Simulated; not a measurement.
**A computed series for Ir: response to strain**

Consider Ir in the fcc (Cu type) structure (space group Fm-3m, No. 225; a = 3.871 Å; relaxed with 0.1 eV smearing). Axes: x, y, z lie along the cube axes.

Strains are applied to the cell and any free atomic positions relax; under biaxial strain the out-of-plane vector relaxes too; under stress the whole cell relaxes.

Computed with PBE/PAW, no spin-orbit coupling, earlier PAW set.

Notes on the quantities. energy relative to the base: free energy F; pressure: mean of the normal stresses, compression positive.

```json
[
 {"case": "base", "shortest interatomic distance": "2.737 Å", "energy relative to the base": "0 meV/atom", "pressure": "0.0 GPa"},
 {"case": "biaxial strain −3.74 %, plane normal [001], relaxed out of plane", "shortest interatomic distance": "2.635 Å", "energy relative to the base": "+90 meV/atom", "pressure": "19.0 GPa"},
 {"case": "biaxial strain −0.74 %, plane normal [001], relaxed out of plane", "shortest interatomic distance": "2.717 Å", "energy relative to the base": "+3.2 meV/atom", "pressure": "3.2 GPa"},
 {"case": "isotropic strain +3.37 %", "shortest interatomic distance": "2.830 Å", "energy relative to the base": "+140 meV/atom", "pressure": "-26.6 GPa"},
 {"case": "uniaxial strain ε_xx = −2.89 %", "shortest interatomic distance": "2.698 Å", "energy relative to the base": "+23 meV/atom", "pressure": "11.2 GPa"},
 {"case": "uniaxial strain ε_xx = +5.96 %", "shortest interatomic distance": "2.737 Å", "energy relative to the base": "+82 meV/atom", "pressure": "-16.6 GPa"},
 {"case": "uniaxial strain ε_zz = +3.14 %", "shortest interatomic distance": "2.737 Å", "energy relative to the base": "+24 meV/atom", "pressure": "-9.7 GPa"},
 {"case": "uniaxial strain ε_zz = +3.58 %", "shortest interatomic distance": "2.737 Å", "energy relative to the base": "(withheld)", "pressure": "(withheld)"},
 {"case": "uniaxial stress, 3 GPa tension along x", "shortest interatomic distance": "2.732 Å", "energy relative to the base": "+0.9 meV/atom", "pressure": "–"},
 {"case": "uniaxial stress, 8 GPa tension along x", "shortest interatomic distance": "2.724 Å", "energy relative to the base": "+6.6 meV/atom", "pressure": "–"}
]
```

**Question.** Complete the table.

**Answer.** 
- uniaxial strain ε_zz = +3.58 %, energy relative to the base: +31 meV/atom
- uniaxial strain ε_zz = +3.58 %, pressure: -10.9 GPa

Stability under load was not tested beyond the relaxation. The final runs are not spin-polarised.
